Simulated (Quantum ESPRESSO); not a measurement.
Quantum ESPRESSO run on YGaNi (Pnma, 12 atoms in the cell): self-consistent single point.

Method: PBEsol, GBRV 1.5 ultrasoft (PBESOL) pseudopotentials (plane waves; Quantum ESPRESSO 7.5).

```xyz
12
Lattice="6.9024 0.0000 0.0000 0.0000 4.3027 0.0000 0.0000 0.0000 7.1931" Properties=species:S:1:pos:R:3 pbc="T T T"
Y      0.1164     3.2270     5.0255
Y      6.7860     1.0757     2.1676
Y      3.3348     1.0757     1.4289
Y      3.5677     3.2270     5.7642
Ga     1.2558     3.2270     0.5913
Ga     5.6467     1.0757     6.6019
Ga     2.1955     1.0757     4.1878
Ga     4.7070     3.2270     3.0053
Ni     5.5120     3.2270     0.6449
Ni     1.3904     1.0757     6.5482
Ni     4.8416     1.0757     4.2415
Ni     2.0608     3.2270     2.9516
```

Reference input (self-consistent single point, DFT, PBEsol, plane waves, GBRV 1.5 ultrasoft (PBESOL) pseudopotentials): ecutwfc = 50 Ry; ecutrho = 400 Ry; occupations = smearing; smearing = methfessel-paxton; degauss = 0.0036749 Ry; K_POINTS = automatic 3 5 3 0 0 0; conv_thr = 1e-10 Ry; mixing_beta = 0.7. This run's input differs from it in these lines:

```diff
@@ -20,2 +20,3 @@
     degauss = 0.0036749
+    nbnd = 97
 /
```

Output (repeated stretches shortened):

```
     Self-consistent Calculation

     iteration #  1     ecut=    50.00 Ry     beta= 0.70

     total energy              =   -3153.92071950 Ry
     estimated scf accuracy    <     327.51986744 Ry

     iteration #  2     ecut=    50.00 Ry     beta= 0.70

     total energy              =   -3357.87680459 Ry
     estimated scf accuracy    <     744.86252597 Ry

     iteration #  3     ecut=    50.00 Ry     beta= 0.70
     Minimization algorithm failed to find Fermi energy: reverting to bisection
     Possible cause: smearing is larger than the electronic band-gap.

     total energy              =   -3411.24276879 Ry
     estimated scf accuracy    <      87.34177876 Ry

   [... 39 blocks of this kind left out ...]

     iteration # 43     ecut=    50.00 Ry     beta= 0.70

     total energy              =   -3403.53492045 Ry
     estimated scf accuracy    <          3.4E-10 Ry

     iteration # 44     ecut=    50.00 Ry     beta= 0.70
     End of self-consistent calculation

     the Fermi energy is    13.4113 ev

!    total energy              =   -3403.53492045 Ry
     estimated scf accuracy    <          1.2E-11 Ry
     smearing contrib. (-TS)   =       0.00002422 Ry
     internal energy E=F+TS    =   -3403.53494467 Ry

     convergence has been achieved in  44 iterations

     Forces acting on atoms (cartesian axes, Ry/au):

     atom    1 type  1   force =     0.00265892    0.00000000   -0.00126089
     atom    2 type  1   force =    -0.00265892   -0.00000000    0.00126089
     atom    3 type  1   force =    -0.00265892    0.00000000   -0.00126089
     atom    4 type  1   force =     0.00265892    0.00000000    0.00126089
     atom    5 type  2   force =     0.00008526   -0.00000000   -0.00155154
   [... lines left out ...]

     Total force =     0.006889     Total SCF correction =     0.000003

          total   stress  (Ry/bohr**3)                   (kbar)     P=      -25.65
  -0.00021338   0.00000000   0.00000000          -31.39        0.00        0.00
   0.00000000  -0.00016426   0.00000000            0.00      -24.16        0.00
   0.00000000   0.00000000  -0.00014540            0.00        0.00      -21.39

   JOB DONE.
```

The run converged in 44 iterations. Against the reference run the free energy stays essentially unchanged (within 1 meV/atom), the pressure stays at -2.56 GPa and the largest force goes from 0.057 to 0.076 eV/Å. This change in force is an artefact: for this metal with 192 electrons in the cell, 97 bands are too few, and states that should be partly filled are left out. The reference run leaves nbnd unset and gets 115 bands, so its forces are the ones to use.

The starting cell comes from a database of computed structures (which also holds hypothetical and non-ambient phases and stackings), without a prior relaxation at this level. Spin polarisation is off.

Cost on one core of a shared machine: roughly 20 min.
